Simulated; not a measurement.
# SnS (model structure, started from the WC type, P-6m2, No. 187, 2 atoms in the cell)

Calculation: PBE-D3(BJ) (PAW). In the relaxed cell an interatomic distance lies near a switch of the dispersion term, which can move the cell.

Settings: plane-wave cutoff 500 eV, 12×12×12 k mesh, Fermi–Dirac smearing 0.05 eV, scalar-relativistic PAW data made under PBE.

Cell (relaxed at this level):

```
SnS
1.0
    3.80896     0.00000     0.00000
   -1.90448     3.29866     0.00000
    0.00000     0.00000     3.76437
Sn S
1 1
Direct
  0.00000   0.00000   0.00000
  0.66667   0.33333   0.50000
```

```json
{
  "band_gap": "none"
}
```

Note: the relaxation could raise the start's symmetry but not lower it, so the cell can be a saddle point.

Spin–orbit coupling is not included.

Computed values are for the static lattice.

A model structure was made by putting elements into a prototype or built by hand; it is no filed structure, need not be a known phase, and can be a saddle point held by its symmetry.

The program is a first-principles code.
